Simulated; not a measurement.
## Defect calculation: O vacancy in rutile SnO2

Computed with PBE, PAW (plane waves to 420 eV). Cell: 72 sites, 2×2×3; final energies on a 2×2×2 shifted mesh. This mesh leaves out Γ, where the conduction band has its minimum, so states with electrons in or near that band (here the neutral vacancy) come out too high in energy. Site at the start: the O site. Charged cells carry a point-charge image correction with potential alignment at far atoms. Dielectric constants: PBE linear response of the host. Host gap at this level: 0.68 eV. A cell of this size leaves errors of a few tenths of an eV. PBE underestimates the host's gap, which shifts levels and can delocalise carriers. Spin–orbit coupling is left out, which matters little here, as the band edges are mostly O 2p and Sn 5s. Each state is the lowest found from its start.

Formation energies E_f are given with the Fermi level at the valence-band maximum. Chemical conditions: O-rich (Δμ(O) = 0.00 eV; only phases computed here count, gases as isolated molecules at 0 K); Sn-rich (Δμ(O) = -2.31 eV, bounded by litharge SnO; only phases computed here count, gases as isolated molecules at 0 K). Reference phases: O: O2 molecule in a box.

```json
[
 {"charge": "+2", "moment (μB)": "not spin-polarised", "largest move off a lattice site (Å)": "0.23", "image correction with alignment (eV)": "0.37", "E_f, O-rich (eV)": "1.56", "E_f, Sn-rich (eV)": "-0.75"},
 {"charge": "+1†", "moment (μB)": "1.0", "largest move off a lattice site (Å)": "0.17", "image correction with alignment (eV)": "0.07", "E_f, O-rich (eV)": "–", "E_f, Sn-rich (eV)": "–"},
 {"charge": "0†", "moment (μB)": "not spin-polarised", "largest move off a lattice site (Å)": "0.08", "image correction with alignment (eV)": "0.00", "E_f, O-rich (eV)": "3.66", "E_f, Sn-rich (eV)": "1.35"},
 {"charge": "−1†", "moment (μB)": "quenched", "largest move off a lattice site (Å)": "0.06", "image correction with alignment (eV)": "0.16", "E_f, O-rich (eV)": "–", "E_f, Sn-rich (eV)": "–"}
]
```

† Not settled in this cell, so no level is given: charge +1: carriers not clearly localised, level within 0.1 eV of a band edge or past it; charge 0: level within 0.1 eV of a band edge or past it; charge −1: a level filled in part, carriers not clearly localised, level within 0.1 eV of a band edge or past it.

Starting moments that weren't kept: charge −1 began with 1 μB and ended with 0.0.

Flagged in the runs: a host whose relaxation on this sampling wasn't shown to rest, a strain field that reaches the edge of the cell.

All states together cost roughly 120 core-minutes.
